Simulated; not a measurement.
Consider this model of amorphous silicon (Si$_{64}$).

```xyz
64
Lattice="11.0416 0.0000 0.0000 0.0000 11.0416 0.0000 0.0000 0.0000 11.0416" Properties=species:S:1:pos:R:3 pbc="T T T"
Si     9.3060     7.6460     5.8160
Si     9.1905     5.1943     9.0268
Si     2.2140    10.9909    10.1627
Si     3.8809     1.6922    10.2488
Si     6.2371    10.8523     2.5953
Si     0.9880    10.6163     6.2676
Si    10.7750     8.6288     9.5009
Si    10.7311     6.9217     4.0746
Si     0.5783     4.9647     5.0470
Si     3.0508     9.5887     6.8886
Si     0.9832    10.2993     1.0403
Si     4.5694     4.9671     1.5444
Si     3.3359     0.6029     4.2918
Si     7.4275     6.4097     5.0259
Si     8.6224     9.5024     9.2683
Si     8.7406     6.0874     3.0393
Si    10.0367     0.6471     1.2812
Si     3.1009     6.3019     7.3444
Si     1.7737     2.3670     4.3628
Si     8.6780     2.1038     4.3355
Si     3.7390     3.5487     8.8366
Si     8.4715     0.4746    10.4932
Si     7.0933     8.0766    10.1801
Si     1.3438     3.6875     8.7139
Si     8.2774    10.7512     7.2912
Si     6.2030     9.7759     4.7006
Si     4.8512     1.7213     2.8473
Si     0.9233     5.5200     7.2731
Si     3.1515     6.8328     9.6739
Si     1.9176     7.6870     3.5705
Si    10.2618     3.0500     1.2584
Si     9.6214     1.1754     8.5456
Si     4.8071     5.2195    10.2368
Si     7.5646     6.9279     1.1608
Si     5.9874     3.7950     3.1263
Si     7.1391     5.7380    10.1576
Si     2.6399     9.8705     2.7265
Si     0.5247    10.6450     8.5538
Si     6.0824     0.7563     9.8887
Si     4.7054     9.3936     1.4758
Si     1.3931     6.2817     0.1787
Si     3.2957     9.1238     9.1891
Si     1.3213     3.4230     2.3123
Si     7.4480     2.6452     6.2949
Si     2.8611     4.4248     4.6376
Si     3.3361     7.6854     5.4820
Si     4.1993     4.3705     6.6373
Si     5.3057     9.5886    10.2415
Si    10.9823     8.1177     0.7251
Si     6.2526     4.4425     5.4680
Si     8.5973     0.0743     3.1208
Si     8.4135     3.7786     2.6744
Si     4.7403    10.9449     6.0940
Si    10.6817     2.8195     5.3312
Si     5.4701     7.5815     4.4304
Si     3.3999     2.7291     1.2712
Si     2.3783     5.6150     2.3412
Si    10.2380     6.9873     7.9136
Si     9.3690     3.3069     7.5149
Si    10.9700     4.4616    10.4634
Si     0.6563     1.8262     7.3309
Si     8.5249     9.7989     5.1713
Si     6.3028     0.9798     7.5125
Si     5.3934     7.2222     2.0988
```

Computed with PBE, scalar-relativistic without spin-orbit coupling (plane waves to 420 eV, PAW).

It comes from a melt-quench run on a machine-learned potential (CHGNet), relaxed afterwards by DFT. The hot cell started wider than the set density and was brought back towards it in steps. It is the lowest in DFT energy of 2 quenches. It is a model cell: composition and starting density were chosen by hand, and all elements were melted together. No dispersion term was used. A short ab initio anneal came between quench and relaxation. Its density started from a set value of 2.21 and ended at 2.22 g/cm³. The simulated quench (nominally 120 K/ps over its main leg) is rapid and tends to freeze in more defects than a deposited or slowly cooled glass has. Values belong to this one cell and scatter from quench to quench. The volume was free in the relaxation, at fixed shape. Stress components on the final sampling reach 1.2 GPa. On a 2×2×2 Γ-centred mesh force components of up to 0.16 eV/Å stay, since the relaxation ran on one k-point at (1/4, 1/4, 1/4).

Bonds are counted up to Si-Si 2.70 Å.

Problem. Give the coordination numbers, mean bond lengths and angles.

Solution. 
The mean coordination of Si is 4.06 (2 with 3, 56 with 4, 6 with 5). The mean Si-Si bond is 2.391 Å (spread 0.054 Å, 130 counted) and the bond angle at Si is mean 107.7°, spread 17.3°.

Problem. Which atoms depart from the most common coordination of their element?

Solution. Si6 has 3 (Si38 2.33 Å, Si10 2.39 Å, Si61 2.51 Å); Si12 has 5 (Si33 2.37 Å, Si57 2.42 Å, Si35 2.43 Å, Si64 2.46 Å, Si56 2.54 Å); Si32 has 5 (Si25 2.35 Å, Si22 2.37 Å, Si59 2.38 Å, Si61 2.49 Å, Si38 2.50 Å); Si38 has 5 (Si6 2.33 Å, Si3 2.36 Å, Si7 2.36 Å, Si32 2.50 Å, Si61 2.54 Å); Si49 has 3 (Si7 2.33 Å, Si41 2.40 Å, Si11 2.44 Å); Si54 has 5 (Si20 2.35 Å, Si9 2.36 Å, Si19 2.39 Å, Si61 2.45 Å, Si59 2.59 Å); Si57 has 5 (Si12 2.42 Å, Si43 2.43 Å, Si30 2.45 Å, Si41 2.47 Å, Si45 2.63 Å); Si61 has 5 (Si24 2.42 Å, Si54 2.45 Å, Si32 2.49 Å, Si6 2.51 Å, Si38 2.54 Å; Si59 at 2.77 Å just beyond).

Problem. What Bader charges do the atoms carry, from a run on one k-point at (1/4, 1/4, 1/4)?

Solution. Means (range): Si +0.00 e (-0.22 to +0.09).
```
atom  charge (e)
----  ----------
Si1        +0.05
Si2        +0.04
Si3        -0.02
Si4        +0.04
Si5        -0.07
Si6        +0.09
Si7        -0.02
Si8        +0.02
Si9        -0.04
Si10       -0.01
Si11       +0.06
Si12       -0.05
Si13       +0.04
Si14       -0.01
Si15       -0.01
Si16       +0.07
Si17       +0.06
Si18       -0.01
Si19       -0.02
Si20       +0.01
Si21       +0.02
Si22       -0.01
Si23       -0.09
Si24       -0.01
Si25       -0.04
Si26       -0.06
Si27       -0.03
Si28       -0.07
Si29       +0.02
Si30       +0.07
Si31       +0.02
Si32       -0.22
Si33       +0.04
Si34       -0.07
Si35       +0.03
Si36       -0.03
Si37       +0.03
Si38       -0.04
Si39       +0.04
Si40       +0.01
Si41       -0.02
Si42       +0.00
Si43       -0.00
Si44       +0.04
Si45       +0.01
Si46       -0.00
Si47       -0.05
Si48       +0.02
Si49       +0.06
Si50       +0.05
Si51       +0.08
Si52       -0.02
Si53       -0.00
Si54       -0.10
Si55       -0.02
Si56       -0.04
Si57       +0.06
Si58       +0.03
Si59       -0.01
Si60       +0.03
Si61       +0.01
Si62       +0.03
Si63       +0.01
Si64       -0.02
```
